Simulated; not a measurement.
# A computed series for MgS: thickness series

Start from MgS in the rock salt structure (space group Fm-3m, No. 225).

```
MgS
1.0
    0.00000     2.61485     2.61485
    2.61485     0.00000     2.61485
    2.61485     2.61485     0.00000
S Mg
1 1
Direct
  0.00000   0.00000   0.00000
  0.50000   0.50000   0.50000
```

Cartesian axes are those of the cell as printed.

Free-standing slabs (2 atom(s) a layer) normal to the z axis with 15 Å of vacuum; in-plane cell held at bulk.

The values are results of PBE/PAW, spin-orbit coupling left out, not measurements.

```tsv
change	gap character	band gap	smallest direct gap
base	–	2.76 eV	3.60 eV
1 layer	___	___	–
2 layers	indirect, Γ–X (64 % along) → Γ	3.20 eV	3.28 eV
3 layers	indirect, Γ–X (45 % along) → M	2.75 eV	3.13 eV
4 layers	indirect, Γ → M	___	3.21 eV
5 layers	indirect, Γ → M	2.72 eV	3.08 eV
6 layers	indirect, Γ → M	2.78 eV	3.04 eV
7 layers	indirect, Γ → M	2.70 eV	___
```

### Question
What belongs in the blanks?

### Answer

- 1 layer, gap character: direct at M
- 1 layer, band gap: 2.12 eV
- 4 layers, band gap: 2.91 eV
- 7 layers, smallest direct gap: 2.98 eV

Whether these cells are dynamically stable was not tested. k-point labels follow each cell's own Brillouin zone.
